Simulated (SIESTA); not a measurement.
```
W
1.0
    2.72296     0.00000     0.00000
   -3.63061     2.56723     0.00000
    0.00000     0.00000    31.78629
W
9
Direct
  0.00000   0.00000   0.22022
  0.00000   0.50000   0.29017
  0.00000   0.00000   0.36011
  0.00000   0.50000   0.43006
  0.00000   0.00000   0.50000
  0.00000   0.50000   0.56995
  0.00000   0.00000   0.63989
  0.00000   0.50000   0.70983
  0.00000   0.00000   0.77978
```

Level of theory: GGA PBE, numerical atomic orbitals DZP, PseudoDojo PBE standard norm-conserving potentials (rewritten from UPF to PSML) (SIESTA).

The set-up and first iterations of a SIESTA log for a (110) slab of W (cut from a parent of space group no. 229; 9 atoms in the cell):

```
reinit: Reading from file input.fdf

reinit: System Name: W
reinit: System Label: W

coor:   Atomic-coordinates input format  =     Cartesian coordinates
coor:                                          (in Angstroms)

siesta: Atomic coordinates (Bohr) and species
siesta:      0.00000   0.00000  13.22810  1        1
siesta:      1.71521   2.42568  17.42951  1        2
siesta:      0.00000   0.00000  21.63092  1        3
siesta:      1.71521   2.42568  25.83240  1        4
siesta:      0.00000   0.00000  30.03381  1        5
siesta:      1.71521   2.42568  34.23522  1        6
siesta:      0.00000   0.00000  38.43664  1        7
siesta:      1.71521   2.42568  42.63787  1        8
siesta:      0.00000   0.00000  46.83928  1        9

siesta: System type = slab

initatomlists: Number of atoms, orbitals, and projectors:      9   171   288

siesta: ******************** Simulation parameters ****************************
   [... lines left out ...]
diag: Use parallel 2D distribution                  =   F
diag: Parallel block-size                           = 64
diag: Parallel distribution                         =     1 x     1
diag: Used triangular part                          = Lower
diag: Absolute tolerance                            =  0.100E-15
diag: Orthogonalization factor                      =  0.100E-05
diag: Memory factor                                 =  1.0000

superc: Internal auxiliary supercell:    11 x     7 x     1  =      77
superc: Number of atoms, orbitals, and projectors:    693  13167  22176

                        Single-point calculation

superc: Internal auxiliary supercell:    11 x     7 x     1  =      77
superc: Number of atoms, orbitals, and projectors:    693  13167  22176

outcell: Unit cell vectors (Ang):
        2.722957    0.000000    0.000000
       -3.630609    2.567229    0.000000
        0.000000    0.000000   31.786288

outcell: Cell vector modules (Ang)   :    2.722957    4.446570   31.786288
outcell: Cell angles (23,13,12) (deg):     90.0000     90.0000    144.7356
outcell: Cell volume (Ang**3)        :    222.2006
new_DM -- step:     1
Initializing Density Matrix...

Attempting to read DM from file... Failed...
DM filled with atomic data:

InitMesh: MESH = 32 x 48 x 450 = 691200
InitMesh: Mesh cutoff (required, used) =   350.000   393.627 Ry

stepf: Fermi-Dirac step function
        iscf     Eharris(eV)        E_KS(eV)     FreeEng(eV)     dDmax    Ef(eV) dHmax(eV)
   scf:    1   -18522.238649   -18558.792619   -18558.935683  1.184426 -2.122699 15.047843
   scf:    2   -17716.583177   -18290.415755   -18290.635233  0.370442 -3.035456155.240823
   scf:    3   -18445.736721   -18553.884612   -18554.041695  0.468119 -2.680718 34.840866
   scf:    4   -18557.394376   -18557.673203   -18557.821017  0.145140 -2.753270 21.274623
   scf:    5   -18566.762755   -18564.007827   -18564.176834  0.111066 -3.088753 10.813750
```

Question: Will this run converge, and how will it end?

Answer: The run ended unconverged after 150 iterations. It gives no final result for the task that was set. The log goes on:

```
   [... 141 lines left out ...]
   scf:  147   -18565.441243   -18565.441243   -18565.618074  0.000038 -3.298906  0.006043
   scf:  148   -18565.441242   -18565.441243   -18565.618074  0.000024 -3.298916  0.002993
   scf:  149   -18565.441242   -18565.441243   -18565.618073  0.000024 -3.298911  0.005406
   scf:  150   -18565.441243   -18565.441243   -18565.618074  0.000023 -3.298910  0.002841
SCF_NOT_CONV: SCF did not converge in maximum number of steps (required).
SCF_NOT_CONV: SCF did not converge in maximum number of steps (required).
Geom step, scf iteration, dDmax, dHmax:    0   150      0.000023     0.000209
Geom step, scf iteration, dDmax, dHmax:    0   150      0.000023     0.000209

ABNORMAL_TERMINATION
ABNORMAL_TERMINATION
Stopping Program from Node:    0
Stopping Program from Node:    0
```

The starting cell has typed, rounded lattice constants, without a prior relaxation at this level. The slab is cut from that crystal, and its faces are unrelaxed. Its lattice was rescaled by up to half a per cent. Values carry the incompleteness of an atom-centred basis.

The run was DFT, GGA PBE, numerical atomic orbitals DZP, PseudoDojo PBE standard norm-conserving potentials (rewritten from UPF to PSML). Main settings of its input:

- XC.functional: GGA
- XC.authors: PBE
- potentials: PseudoDojo PBE standard
- PAO.BasisSize: DZP
- PAO.EnergyShift: 0.01 Ry
- MeshCutoff: 350 Ry
- kgrid.MonkhorstPack: 9 9 1
- OccupationFunction: FD
- ElectronicTemperature: 1160.45 K
- MaxSCFIterations: 150
- SCF.Mixer.Method: Broyden
- SCF.Mixer.Weight: 0.2
